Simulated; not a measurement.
S on the 1x1 (111) surface of fcc Cu, one in a 2x2 cell, started at the site 'bridge Cu-Cu (span 2.6 Å)'

Method: PBE (plane waves to 420 eV, PAW).

Model: 17-atom slab, 6.2 Å thick at the start under the adsorbate (thin: gaps and levels are the slab's own), 6x6x1 mesh, Fermi-Dirac 0.1 eV, dipole correction, 8 atoms held, the rest relaxed; start symmetry kept, larger cells not searched; spin-polarised, no spin-orbit, no U, no dispersion correction. The starting moment vanished. At the end it is bonded to 3 Cu. In PBE it is, or lies within 0.03 eV of, the lowest of the starts that converged.

* **adsorption energy against ⅛ S8(g)**: -1.29 eV
* **work function of the top face**: 5.50 eV
* **change of the work function**: 0.73 eV
* **change of the step from the bottom to the top vacuum level, against the clean slab**: 0.70 eV
* **energy released by relaxation**: 0.86 eV
* **height of the binding atom over the mean of the host atoms within 0.3 Å of the top one**: 1.627 Å
* **magnetic moment of the cell**: 0.00 μB
* **nearest host atoms of the binding atom**: Cu at 2.21 Å, Cu at 2.22 Å, Cu at 2.22 Å
* **largest move of a host atom**: 0.06 Å
* **note**: the adsorbate left its starting site by 0.8 Å

A negative adsorption energy means that the adsorbate is more stable on the surface than in its reference.
